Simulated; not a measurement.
The reference is FeO in the rock salt structure (space group Fm-3m, No. 225; a = 4.3090 Å; ferromagnetic).

(Cell as relaxed with PBE.)

Levels (PAW): PBE (420 eV, no spin-orbit coupling); PBEsol (420 eV, spin-orbit coupling left out).

Each level relaxes its own structure.

```csv
base,PBE,PBEsol
volume per atom,10.00 Å³,9.57 Å³
lattice parameter a,4.309 Å,4.246 Å
band gap,zero,zero
largest site moment,3.45 μB,3.42 μB
```

It is then changed as follows: Co takes the place of Fe on all its sites; the structure is relaxed again.

```tsv
quantity	PBE	PBEsol
largest site moment	2.48 μB	2.33 μB
volume per atom	9.58 Å³	9.05 Å³
```

PBE's largest site moment lies 0.15 μB above PBEsol's; PBE's volume per atom lies 0.535 Å³ above PBEsol's (5.9 %). Neither level is exact; PBEsol is the comparison here, not a measurement.

Stability against distortions was not tested. No Hubbard U is applied and the magnetic state is the run's own (CoO ferromagnetic; FeO ferromagnetic); other magnetic orders, which need larger cells, were not tried and can change the gap. In its common phase, real CoO is an antiferromagnetic insulator at low temperature. In its common phase, real FeO is an antiferromagnetic insulator at low temperature.
